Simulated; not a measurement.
# CdTe: energy against strain

CdTe (zinc blende, F-43m, 36.232 Å³/atom at rest) under an equal strain ε in the (111) plane with the normal axis free, as in a coherent film. PBE in a plane-wave DFT program (PAW, default set), 420 eV, 9×9×9 Γ-centred mesh, Fermi-Dirac smearing 0.05 eV; ions are relaxed within the symmetry of each cell.

Here s stands for strain and y for E less E0.

| strain (%) | E less E0 (meV/atom) |
|---|---|
| -1.25 | 2.37 |
| -0.83 | 1.04 |
| -0.42 | 0.27 |
| 0.00 | 0.00 |
| 0.42 | 0.25 |
| 0.83 | 1.00 |
| 1.25 | 2.26 |
| 2.50 | ? |

Taking a parabola for y over the 7 complete rows: Least squares gives y = -0.001 - 0.0369·s + 1.4822·s². Residuals (row less fit): 0.009, -0.011, -0.006, 0.001, 0.005, 0.011, -0.009; standard error 0.011 (degrees of freedom: 4). Twice the quadratic coefficient over the volume, 2 × 1.4822 meV × 10⁴ × 0.1602 / 36.232 Å³, is twice the biaxial elastic modulus of this plane = 131 ± 0.6 GPa.

**Question.** Predict the withheld y at s = 2.50 from the fit, and compare with the calculation.

**Answer.** y = -0.001 - 0.0369 × 2.50 + 1.4822 × 2.50² = 9.170 meV/atom. The calculation gives 8.85 meV/atom, 0.320 meV/atom below the prediction (3.6 % of the range of y in the table). The row lies outside the fitted rows, so this is an extrapolation. From the scatter of the fitted rows alone, a prediction at this place has a standard error of 0.040 meV/atom, so the miss is 8.0 times that.

One order more, fitted to all 13 runs of the series, follows each within 0.01, so the miss is the next term of a smooth law. Rows are the converged runs of the series near zero and its far end; series whose fitted rows scatter by over a few per cent of the range, as at a crossing or softening among them, aren't shown in this form. Most that stay on the fit to the last digits aren't either.
